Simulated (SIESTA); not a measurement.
# Several settings converged on GaN (F-43m, 2 atoms in the cell)

```yaml
crystal:
  lattice:
    - [0.00000, 2.24870, 2.24870]
    - [2.24870, 0.00000, 2.24870]
    - [2.24870, 2.24870, 0.00000]
  atoms:
    - { symbol: Ga, position: [0.00000, 0.00000, 0.00000] }
    - { symbol: N, position: [0.25000, 0.25000, 0.25000] }
```

Base method: GGA PBE, numerical atomic orbitals TZP, PseudoDojo PBE standard norm-conserving potentials (rewritten from UPF to PSML) (SIESTA 5.4.2).

Base settings: XC.functional = GGA; XC.authors = PBE; potentials = PseudoDojo PBE standard; PAO.BasisSize = TZP; PAO.EnergyShift = 0.01 Ry; MeshCutoff = 350 Ry; kgrid.MonkhorstPack = 4 4 4; OccupationFunction = FD; ElectronicTemperature = 20 meV; MaxSCFIterations = 150.

Core times come from one kind of shared machine, to one figure; runs under 30 s give none.

**The force threshold of a relaxation**

On GaN (R3m, 2 atoms in the cell): one atom moved by 0.15 angstrom.

In this ladder: MD.TypeOfRun = FIRE; MD.Steps = 40. SIESTA holds each Cartesian component of the forces against MD.MaxForceTol, while the table gives the length of the largest force vector, which can therefore lie above the threshold.

The mesh stays at the base's, so the ladder's end is converged at best in this setting alone.

Only quantities that move along the ladder and can be compared are tabulated; the gap is left out on so coarse a mesh.

```csv
MD.MaxForceTol,free energy less the last step's (meV/atom),largest force left (eV/Å),relaxation steps,core time / last (rough)
0.2 eV/Ang,0.17,0.0958,6,0.2
0.1 eV/Ang,0.17,0.0958,6,0.2
0.05 eV/Ang,0.04,0.0500,13,0.4
0.03 eV/Ang,0.04,0.0500,13,0.4
0.02 eV/Ang,0.00,0.0041,14,0.4
0.01 eV/Ang,0.00,0.0041,14,0.4
0.005 eV/Ang,0.00,0.0041,14,0.4
0.002 eV/Ang,0.00,0.0033,28,0.7
0.001 eV/Ang,0.00,0.0013,41,1
```

Coarsest MD.MaxForceTol that holds the free energy within 0.05 meV/atom of the last step, with all finer ones: 0.05 eV/Ang, at about 0.4 of the last step's time; the step before is off by 0.17 meV/atom.

Coarsest MD.MaxForceTol that holds the largest force left within 0.02 eV/Å of the last step, with all finer ones: 0.02 eV/Ang, at about 0.4 of the last step's time; the step before is off by 0.049 eV/Å.

**The size of the supercell around a displaced atom**

On GaN (F-43m, 4 atoms in the cell), and larger cells.

Steps: 2 x 1 x 1 supercell, one Ga atom moved by 0.02 angstrom along z; 2 x 2 x 1 supercell, one Ga atom moved by 0.02 angstrom along z; and so on, with the mesh thinned in proportion.

Only quantities that move along the ladder and can be compared are tabulated.

```tsv
atoms	largest change of a force by the displacement (eV/Å)	core time / last (rough)
4	0.3266	0.3
8	0.4050	0.5
16	0.3730	1
```

Smallest size that holds the largest change of a force by the displacement within 0.005 eV/Å: not settled: the last two steps still differ by 0.032 eV/Å, over half the tolerance, so the ladder does not show it.

On the base run: the starting cell has typed, rounded lattice constants, without a prior relaxation at this level. Its lattice was rescaled by up to half a per cent. Values carry the incompleteness of an atom-centred basis. In the base run, with a pressure of about 8 GPa the cell is away from its equilibrium volume at this level.
